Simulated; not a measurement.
Start of a relaxation of (ZnO)6/(TaC)6 rock salt (001) superlattice on ZnO (ZnO held in this type, which need not be the stable form):

```
CELL_PARAMETERS angstrom
      3.06177     0.00000     0.00000
      0.00000     3.06177     0.00000
      0.00000     0.00000    26.74500
ATOMIC_POSITIONS crystal
  Zn 0.00000 0.00000 0.00000
  O  0.50000 0.50000 0.00000
  Zn 0.50000 0.50000 0.08095
  O  0.00000 0.00000 0.08095
  Zn 0.00000 0.00000 0.16190
  O  0.50000 0.50000 0.16190
  Zn 0.50000 0.50000 0.24285
  O  0.00000 0.00000 0.24285
  Zn 0.00000 0.00000 0.32380
  O  0.50000 0.50000 0.32380
  Zn 0.50000 0.50000 0.40475
  O  0.00000 0.00000 0.40475
  Ta 0.00000 0.00000 0.48808
  C  0.50000 0.50000 0.48808
  Ta 0.50000 0.50000 0.57380
  C  0.00000 0.00000 0.57380
  Ta 0.00000 0.00000 0.65952
  C  0.50000 0.50000 0.65952
  Ta 0.50000 0.50000 0.74523
  C  0.00000 0.00000 0.74523
  Ta 0.00000 0.00000 0.83095
  C  0.50000 0.50000 0.83095
  Ta 0.50000 0.50000 0.91667
  C  0.00000 0.00000 0.91667
```

These are PBE (plane waves to 420 eV, PAW) values and carry that method's errors. Scalar-relativistic, without spin–orbit coupling; the runs are not spin-polarised. Its k-point mesh 12×12×2, Fermi–Dirac width 0.05 eV.

Held fixed: cell quantities a, b, angles; free forces relaxed under 0.02 eV/Å.

Problem. What does it relax into, and how much energy is released?

Solution. The energy falls by 0.354 eV, and the end has space group P4/nmm, which the start had and the run cannot lower.

```
CELL_PARAMETERS angstrom
      3.06177     0.00000     0.00000
      0.00000     3.06177     0.00000
      0.00000     0.00000    26.72777
ATOMIC_POSITIONS crystal
  Zn 0.00000 0.00000 0.99919
  O  0.50000 0.50000 0.99786
  Zn 0.50000 0.50000 0.08066
  O  0.00000 0.00000 0.07941
  Zn 0.00000 0.00000 0.16178
  O  0.50000 0.50000 0.16142
  Zn 0.50000 0.50000 0.24297
  O  0.00000 0.00000 0.24333
  Zn 0.00000 0.00000 0.32408
  O  0.50000 0.50000 0.32533
  Zn 0.50000 0.50000 0.40556
  O  0.00000 0.00000 0.40689
  Ta 0.00000 0.00000 0.49433
  C  0.50000 0.50000 0.48862
  Ta 0.50000 0.50000 0.57611
  C  0.00000 0.00000 0.57505
  Ta 0.00000 0.00000 0.65803
  C  0.50000 0.50000 0.66118
  Ta 0.50000 0.50000 0.74672
  C  0.00000 0.00000 0.74357
  Ta 0.00000 0.00000 0.82864
  C  0.50000 0.50000 0.82970
  Ta 0.50000 0.50000 0.91042
  C  0.00000 0.00000 0.91612
```
